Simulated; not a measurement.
LaAlO₃ under load, as the five-atom cubic perovskite without the octahedral tilts of its room-temperature R-3c phase (space group R-3m once loaded), the program with PBEsol with spin-orbit coupling, rigid bands. Condition of this run: uniaxial stress along [111] of -2 GPa (compression positive) (the target of the relaxation). Band gap 3.42 eV, N_c = 2.00e19 cm⁻³ and N_v = 3.47e20 cm⁻³ at 300 K, conductivity masses of 0.570 mₑ (electrons) and 1.57 mₑ (holes). Take k_BT = 0.02585 eV.

Task: A film of it is 5 nm thick. Estimate the confinement energies in an infinite well.

Result: ħ²π²/(2m t²) = 0.376 eV·nm²/(m/mₑ × t²) gives 26.4 meV for electrons and 9.58 meV for holes, so the gap would widen to about 3.46 eV. Finite barriers and nonparabolic bands lower this, and with several valleys or bands the heaviest mass along the normal sets the lowest level, not this average.

Task: Find the intrinsic carrier density and the intrinsic Fermi level.

Result: n_i = √(N_c N_v) exp(−E_g/2k_BT) = 8.33e19 × exp(−66.15) = 1.6e-9 cm⁻³. The level lies (k_BT/2) ln(N_v/N_c) = 37 meV from mid-gap (positive towards the conduction band). Each 0.1 eV added to the gap lowers n_i by a factor of 6.9.

Task: What thermal injection velocity √(2k_BT/πm) limits a ballistic channel?

Result: 7.13e6 cm/s for electrons and 4.29e6 cm/s for holes, a ratio of √(m_h/m_e) = 1.66, for dilute carriers.

Rigid bands with the computed gap; masses take one relaxation time for all states.
